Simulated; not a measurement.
The starting structures come from a database of crystals and need not be the phases stable at ambient conditions.

By PBEsol, the system below comes out a metal.

The ballistic (Sharvin) conductance counts the channels at the Fermi level: G/A = (e²/h) × channels of both spins per area.

Consider the following.

```xyz
2
Lattice="4.3128 0.0000 0.0000 -2.1564 3.7350 0.0000 2.1564 1.2450 3.5264" Properties=species:S:1:pos:R:3 pbc="T T T"
Sn     0.0000     0.0000     0.0000
Sb     0.0000     2.4900     1.7632
```

Space group of this cell: R-3m, rock salt. The cell was relaxed by PBE-D3(BJ).

The current flows along the normal of the first two printed cell vectors, the (001) plane of the conventional cell. No spin-orbit coupling; the value is a mean over 0.1 eV about the Fermi level.

Question: Estimate the ballistic conductance per area that the program with PBEsol returns for this system.

Answer: 0.93 × 10¹⁵ S/m² for both spins.
